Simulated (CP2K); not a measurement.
Band structure of HfC (P1, 2 atoms in the cell).

```
HfC
1.0
    3.27693     0.00000     0.00000
    1.63847     2.83791     0.00000
    1.63847     0.94597     2.67560
Hf C
1 1
Direct
  0.99959   0.00199   0.00347
  0.50041   0.49801   0.49654
```

Method of the run: PBE, GPW, DZVP-MOLOPT-SR-GTH basis, GTH-PBE potentials (GTH_POTENTIALS) (CP2K).

Settings: CUTOFF = 500 Ry; REL_CUTOFF = 60 Ry; SMEAR/METHOD = GAUSSIAN; SIGMA = 0.1 eV; KPOINTS/SCHEME = MONKHORST-PACK 10 10 10; GAMMA_CENTERED = T; XC_FUNCTIONAL = PBE; Hf/BASIS_SET = DZVP-MOLOPT-SR-GTH-q12; Hf/POTENTIAL = GTH-PBE-q12; C/BASIS_SET = DZVP-MOLOPT-SR-GTH-q4; C/POTENTIAL = GTH-PBE-q4; METHOD = GPW; EPS_DEFAULT = 1e-10; EXTRAPOLATION = USE_GUESS.

The starting cell comes from a database of computed structures (which also holds hypothetical and non-ambient phases and stackings), without a prior relaxation at this level. Its atoms were displaced at random from the sites of space group no. 225. Spin-orbit coupling is off. Values carry the incompleteness of an atom-centred basis.

Levels in eV from the Fermi level, bands 5 to 10:
```json
[
 {"point": "Γ", "5": "-12.38", "6": "0.84", "7": "0.86", "8": "0.90", "9": "1.40", "10": "1.45"},
 {"point": "X", "5": "-10.48", "6": "-2.68", "7": "-1.89", "8": "-0.12", "9": "-0.09", "10": "5.36"},
 {"point": "W", "5": "-9.72", "6": "-3.08", "7": "-2.81", "8": "-2.81", "9": "3.78", "10": "3.79"},
 {"point": "K", "5": "-9.81", "6": "-3.62", "7": "-2.82", "8": "-1.70", "9": "1.65", "10": "5.88"},
 {"point": "L", "5": "-8.59", "6": "-6.26", "7": "-3.08", "8": "-3.08", "9": "5.41", "10": "5.42"},
 {"point": "U", "5": "-9.81", "6": "-3.62", "7": "-2.82", "8": "-1.70", "9": "1.65", "10": "5.88"}
]
```

Bands cross the Fermi level along this path, so the cell is metallic at this level.

Higher empty bands are left out: an atom-centred basis made for the valence describes them poorly.
